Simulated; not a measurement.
```
AlP
1.0
    0.00000     2.69809     2.69809
    2.69809     0.00000     2.69809
    2.69809     2.69809     0.00000
P Al
1 1
Cartesian
  1.34905   1.34905   1.34905
  0.00000   0.00000   0.00000
```

No spin polarisation.

Method: r2SCAN/PAW, no SOC. k-mesh 10×10×10 (Γ-centred); smearing 0.05 eV (Fermi–Dirac).

**Question.** Predict the hole mass, smallest direct gap and band gap.

**Answer.** 
* **Hole mass (degenerate bands, along [100])**: 0.23, 0.53, 0.53 mₑ (at Γ)
* **Smallest direct gap**: 4.10 eV
* **Band gap**: 1.84 eV

Load acts through the strain it causes; cell and atoms are relaxed under it. Masses are band curvatures over ±0.01 Å⁻¹ around the edge. No phonon test of stability was made. Tetrahedral semiconductors of this kind turn to denser phases somewhere between about 1 and 50 GPa; those were not computed, so compressed cells here can lie past the real transition. The cell was made from AlP in the zinc blende structure (space group F-43m, No. 216) by this change: pressure 4.5 GPa.
